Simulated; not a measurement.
## Na3Sb: response to strain

The parent structure is Na$_{3}$Sb (space group P6_3/mmc, No. 194; a = 5.312 Å, c = 9.453 Å).

Strains are applied to the cell and any free atomic positions relax.

Method: Kohn–Sham DFT with the PBEsol functional, run with PAW and 420 eV plane waves, scalar-relativistic without spin-orbit coupling.

```
isotropic strain (%)  band gap (eV)
--------------------  -------------
0                              0.43
0.75                              ?
1.5                            0.32
2.25                           0.28
3                              0.23
```

Task: Fit E_g = E₀ + Dε (ε in %) to the rows shown and predict the withheld row.

Result: Least squares on the printed values gives E₀ = 0.43 eV, D = -66.3 meV per % of strain (largest residual 0.01 eV); this predicts 0.38 eV, and the run gives 0.38 eV, in agreement.

Spin-orbit coupling, missing from the scalar runs, can matter with Sb. Whether these cells are dynamically stable was not tested. A zero or small gap of Na3Sb under isotropic strain +2.25 % and Na3Sb under isotropic strain +3.00 % can be the functional's error rather than a property of the material.
